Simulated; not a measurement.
Adsorption energy and surface dipole of H on the unreconstructed (110) surface of CoAl (top plane Al + Co), one in a 1x1 cell, started at the site 'hollow Al-Al-Co', worked from the runs' numbers; total energies count from the potentials' own zero.

Calculation: PBE (plane waves to 420 eV, PAW).

Model: 8-atom slab plus the H atom, 6.2 Å thick at the start under the adsorbate (thin: gaps and levels are the slab's own), 10x8x1 mesh, Fermi-Dirac 0.1 eV, dipole correction, 4 atoms held, the rest relaxed; symmetry of the start imposed; no spin, no spin-orbit, no U, no dispersion correction.

```
quantity                                             value
-------------------------------------------  -------------
slab with the adsorbate                      -22672.577 eV
clean slab, same cell and mesh               -22656.243 eV
reference, ½ H2(g)                              -15.872 eV
area of the cell                                  11.50 Å²
shift of the top vacuum level on adsorption       0.017 eV
```

**Question.** What is the adsorption energy against this reference?

**Answer.** E(slab + adsorbate) − E(slab) − E(reference) = -0.46 eV, so the adsorbate is more stable on the surface than in the reference, at a coverage of 8.69 a nm².
